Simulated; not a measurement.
Step by step: formation energy of SrVO3 (cubic perovskite, Pm-3m) from the elements

Subject: the formation energy of SrVO3 (cubic perovskite, Pm-3m) from the elements. Reaction: Sr (fcc) + V (bcc) + 3/2 O2 (gas) → SrVO3 (cubic perovskite). Negative: the products are lower in energy. The value is per atom of the solid.

SrVO3 (cubic perovskite, Pm-3m), 5 atoms in the cell; metallic (partly filled levels) with PBE; spin state with PBE: net moment 0.3 μB a cell. Conventional cell: a = 3.859 Å, b = 3.859 Å, c = 3.859 Å, α = 90.00°, β = 90.00°, γ = 90.00°.

Setting: static, neutral cells (PAW) whose structures rest at the PBE level. The program runs with its default PAW set. Other levels take these structures. The lattices are those relaxed with PBE, so at other levels the solids can be strained. A dispersion term (D3(BJ), or D4 for r2SCAN) was computed beside these levels and is taken off wherever the name lacks it. No Hubbard U is applied. Spin states are those reached from the starting moments, not proven ground states. Where moments are parallel, another order may lie lower. The state moves with the level: SrVO3 (cubic perovskite) has a net moment of 1.0 μB with r2SCAN and 0.3 μB with PBE.

Total energies of the cells in eV, at zero smearing width. They compare only within one column; the weights balance every element.

```csv
cell,atoms,weight,r2SCAN
SrVO3 (cubic perovskite),5,+1,-8185.31150
Sr (fcc),1,−1,-3555.11296
V (bcc),1,−1,-2917.06364
O2 (gas),2,−3/2,-1131.96020
```

r2SCAN: (-8185.31150) − (-3555.11296) − (-2917.06364) − 3/2 × (-1131.96020) = -15.195 eV; dividing by 5 atoms gives -3.04 eV/atom.

What follows from the r2SCAN value: A formula unit of SrVO3 has 5 atoms, so it forms with -3.0389 × 5 = -15.194 eV, or -1466.0 kJ/mol at 96.485 kJ/mol per eV.
